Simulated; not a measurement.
Consider KCl in the rock salt structure (space group Fm-3m, No. 225; a = 6.2427 Å). Axes: x, y, z lie along the cube axes.

Level of theory: Kohn–Sham DFT with the PBEsol functional, run with PAW and 420 eV plane waves, scalar-relativistic without spin-orbit coupling.

Strains are applied to the cell and any free atomic positions relax.

One change was made to it. Results:

| quantity | base | after |
|---|---|---|
| gap character | direct at Γ | direct at Γ |
| band gap | 5.10 eV | 5.13 eV |
| pressure (mean of the normal stresses, compression positive) | 0.01 GPa | 0.21 GPa |

Which of these changes matches the shifts?
A) uniaxial strain ε_zz = −2.00 %
B) uniaxial strain ε_zz = +2.50 %
C) uniaxial strain ε_zz = −1.00 %

C, uniaxial strain ε_zz = −1.00 %. For comparison, the pressure in the other runs: uniaxial strain ε_zz = −2.00 % gives 0.43 GPa; uniaxial strain ε_zz = +2.50 % gives −0.39 GPa.

Stability against distortions was not tested. k-point labels follow each cell's own Brillouin zone.
